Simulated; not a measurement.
ZnS (Imm2), PBEsol with spin-orbit coupling, rigid bands: Condition of this run: uniaxial stress along [110] of 1 GPa (compression positive) (the target of the relaxation). band gap 2.05 eV, N_c = 1.91e18 cm⁻³ and N_v = 2.48e19 cm⁻³ at 300 K, conductivity masses along x (a = (-0.01, 2.66, 2.70) Å; b = (2.66, -0.01, 2.70) Å; c = (2.65, 2.65, 0.00) Å) of 0.180 mₑ (electrons) and 0.655 mₑ (holes). Take k_BT = 0.02585 eV.

Q: A film of it is 8 nm thick, with its normal along the direction named. Estimate the confinement energies in an infinite well.

A: ħ²π²/(2m t²) = 0.376 eV·nm²/(m/mₑ × t²) gives 32.6 meV for electrons and 8.97 meV for holes, so the gap would widen to about 2.09 eV. Finite barriers and nonparabolic bands lower this, and with several valleys or bands the heaviest mass along the normal sets the lowest level, not this average.

Q: Find the intrinsic carrier density and the intrinsic Fermi level.

A: n_i = √(N_c N_v) exp(−E_g/2k_BT) = 6.88e18 × exp(−39.65) = 4.2e1 cm⁻³. The level lies (k_BT/2) ln(N_v/N_c) = 33 meV from mid-gap (positive towards the conduction band). Each 0.1 eV added to the gap lowers n_i by a factor of 6.9.

Q: What built-in voltage has an abrupt junction with N_A = 1e16 and N_D = 1e17 cm⁻³, all dopants ionised?

A: V_bi = E_g/e − (k_BT/e) ln(N_c N_v/(N_A N_D)) = 2.05 − 0.02585 × 10.77 = 1.77 V. It follows the computed gap one for one.

Rigid, parabolic bands with the computed gap; masses take one relaxation time for all states.
